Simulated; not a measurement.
CdTe (R3m), the program with PBE with spin-orbit coupling, rigid bands: Condition of this run: uniaxial stress along [111] of 1.5 GPa (compression positive) (the target of the relaxation). band gap 0.45 eV, N_c = 4.15e17 cm⁻³ and N_v = 5.00e18 cm⁻³ at 300 K, conductivity masses of 0.0695 mₑ (electrons) and 0.316 mₑ (holes), both averaged over directions; under this stress holes are much lighter along [111] than across it. Take k_BT = 0.02585 eV.

Question: A film of it is 8 nm thick. Estimate the confinement energies in an infinite well.

Answer: ħ²π²/(2m t²) = 0.376 eV·nm²/(m/mₑ × t²) gives 84.5 meV for electrons and 18.6 meV for holes, so the gap would widen to about 0.55 eV. Finite barriers and nonparabolic bands lower this, and with several valleys or bands the heaviest mass along the normal sets the lowest level, not this average.

Question: What built-in voltage has an abrupt junction with N_A = 1e16 and N_D = 1e17 cm⁻³, all dopants ionised?

Answer: V_bi = E_g/e − (k_BT/e) ln(N_c N_v/(N_A N_D)) = 0.45 − 0.02585 × 7.64 = 0.25 V. It follows the computed gap one for one, and PBE puts the gap of CdTe far too low, so a real junction has a much higher voltage.

Question: What thermal injection velocity √(2k_BT/πm) limits a ballistic channel?

Answer: 2.04e7 cm/s for electrons and 9.57e6 cm/s for holes, a ratio of √(m_h/m_e) = 2.13, for dilute carriers.

Rigid, parabolic bands with the computed gap; masses take one relaxation time for all states. Geometry: cell and atoms relaxed with PBEsol.
